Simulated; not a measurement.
## F on the 1x1 (0001) surface of TiB2 (cut with top plane Ti), one in a 2x2 cell, started at the site 'over B at depth 1.5 Å'

Calculation: r2SCAN, at the PBE geometry (plane waves to 500 eV, PAW).

Model: 41-atom slab, 9.6 Å thick at the start under the adsorbate (thin: gaps and levels are the slab's own), 5x5x1 mesh, Fermi-Dirac 0.1 eV, dipole correction, single point; on the structure that PBE left under its start's symmetry; no spin, no spin-orbit, no U, no dispersion correction. At the end it is bonded to 3 Ti. In PBE it is, or lies within 0.03 eV of, the lowest of the starts that converged; the order may differ at this level.

The adsorption energy against ½ F2(g) at the same level is -5.80 eV and the work function of the top face comes out as 4.43 eV. The change of the work function is -0.35 eV and the change of the step from the bottom to the top vacuum level, against the clean slab comes out as -0.35 eV. The height of the binding atom over the mean of the host atoms within 0.3 Å of the top one is 1.294 Å and the nearest host atoms of the binding atom is Ti at 2.15 Å, Ti at 2.15 Å, Ti at 2.15 Å. The cost is around 4 core-minutes (rough).

A negative adsorption energy means that the adsorbate is more stable on the surface than in its reference.
